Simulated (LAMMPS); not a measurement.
Pressure dependence of CdTe (zinc blende) at 810 K, from the crystal.

Level of theory: classical MD, pair style bop, file CdTeSe.bop.table, run in LAMMPS.

```csv
P (GPa),state,volume,coordination number of Cd by Te
0,crystal; no diffusion seen in 15 ps,34.73 ± 0.01 Å³/atom,4.00 (counted to 3.98 Å)
2,crystal; no diffusion seen in 15 ps,32.953 ± 0.007 Å³/atom,4.00 (counted to 3.86 Å)
5,crystal; no diffusion seen in 15 ps,30.835 ± 0.006 Å³/atom,4.00 (counted to 3.66 Å)
```

Caution: a run this short can hold a crystal over, or a liquid under, the potential's own melting point, which these runs don't give. It can also hold zinc blende past a pressure-driven transition: real CdTe goes over to a denser, sixfold-coordinated rock-salt phase below 5 GPa, so the fourfold coordination in the last row doesn't show that zinc blende is stable there.

Estimate the isothermal bulk modulus at zero pressure. A parabola P(ln V) through the three points gives −dP/d ln V = 35 GPa at zero pressure.

States go by the mean squared displacement: a species diffuses where it passes 1.5 Å², still rises and gives D over 1e-6 cm²/s; a crystal has left its structure where atoms lie 0.35 Å off their sites on average or a cubic box changes its shape by 3 %, or the axial ratios of another lie 8 % off the starting cell's, which the potential's own relaxation can also do.

The ± values are statistical; the model's systematic error is not in them.
